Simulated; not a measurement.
The starting structures come from a database of crystals and need not be the phases stable at ambient conditions.

 Where the default PAW files enter, the runs use the earlier of the program's two default sets.

Consider the following.

```yaml
crystal:
  lattice:
    - [3.88603, 0.00000, 0.00000]
    - [1.94301, 6.52792, 0.00000]
    - [1.94302, 0.57833, 3.31534]
  atoms:
    - { symbol: Ga, position: [0.43537, 0.69389, 0.43537] }
    - { symbol: Ga, position: [0.56463, 0.30611, 0.56463] }
    - { symbol: P, position: [0.05739, 0.82784, 0.05739] }
    - { symbol: P, position: [0.94261, 0.17216, 0.94261] }
```

Space group of this cell: R-3m. The cell is taken as given; by r2SCAN its mean pressure is -2.3 GPa.

Computed with r2SCAN (plane waves, PAW).

The current runs along the normal of the first two printed vectors; no spin-orbit coupling. Scaled by the factor s: both lengths across the current (ions clamped). Meshes 10×10×10 and 8×6 across the current in all rows.

| s | mean pressure (GPa) | slowest mid-gap decay constant κ (1/Å) |
|---|---|---|
| 0.98 | 0.9 | 0.113 |
| 1.00 | -2.3 | 0.103 |
| 1.02 | -4.9 | ? |

**Question.** Take the slope of the slowest mid-gap decay constant κ against ln s from the two given rows, extrapolate to s = 1.02, and say what the run there gives.

**Answer.** Slope = (0.113 − 0.103) / ln 0.98 = -0.495 1/Å. The line gives 0.103 + (-0.495) × ln 1.02 = 0.093 1/Å. The run gives 0.090 1/Å, slightly under the line. Rounding κ to three decimals accounts for a good part of that difference.
